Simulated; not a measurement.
Results of r²SCAN+rVV10 (PAW) for ScF₃ (R-3c, No. 167, 8 atoms in the cell; start mp-1078300).

Run with plane-wave cutoff 500 eV, 8×8×8 k mesh, Fermi–Dirac smearing 0.05 eV, scalar-relativistic PAW data made under PBE.

Cell (relaxed at this level):

```
CELL_PARAMETERS angstrom
      2.63393     1.52070     4.70664
     -2.63393     1.52070     4.70664
      0.00000    -3.04140     4.70664
ATOMIC_POSITIONS crystal
  Sc 0.50000 0.50000 0.50000
  Sc 0.00000 0.00000 0.00000
  F  0.63604 0.25000 0.86396
  F  0.36396 0.75000 0.13604
  F  0.86396 0.63604 0.25000
  F  0.13604 0.36396 0.75000
  F  0.25000 0.86396 0.63604
  F  0.75000 0.13604 0.36396
```

**Question.** Predict the band gap.

**Answer.** 
band gap: 7.42 eV (on the SCF k mesh)

Note: the relaxation could not lower the start's symmetry, so the cell can be a saddle point above a distorted one.

A start named mp-… is a Materials Project structure, which need not be a measured phase.
